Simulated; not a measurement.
**Si on the Ga site in spinel ZnGa2O4**

Calculation: PBE, PAW (plane waves to 420 eV). Cell: 56 sites, 1×1×1; final energies on a 2×2×2 Γ-centred mesh. Site at the start: the Ga site. Energies of charged states are corrected for periodic images (point charge plus alignment at distant sites). Dielectric constants: PBE linear response of the host. Finite-size and sampling errors can reach tenths of an eV here.  Spin–orbit coupling is left out. Each state is the lowest found from its start.

```json
[
 {"charge": "+1", "moment (μB)": "not spin-polarised", "point group": "D3d", "largest move off a lattice site (Å)": "0.18", "image correction with alignment (eV)": "0.09"},
 {"charge": "0*", "moment (μB)": "quenched", "point group": "D3d", "largest move off a lattice site (Å)": "0.18", "image correction with alignment (eV)": "–"},
 {"charge": "−1*", "moment (μB)": "not spin-polarised", "point group": "D3d", "largest move off a lattice site (Å)": "0.19", "image correction with alignment (eV)": "–"}
]
```

* At this level the carrier isn't localised at the defect: at charge 0 electrons occupy the conduction band; at charge −1 electrons occupy the conduction band. Such a state is shallow or no state of the defect, and this cell gives it no level.

Point groups are those of the whole cell at tolerances of 0.03 and 0.1 Å ("near" where only the looser one holds); none is given for unsettled states.

Starting moments that weren't kept: charge 0 began with 1 μB and ended with 0.0.

Flagged in the runs: a host whose relaxation on this sampling wasn't shown to rest.

All states together cost around 30 core-minutes (rough).
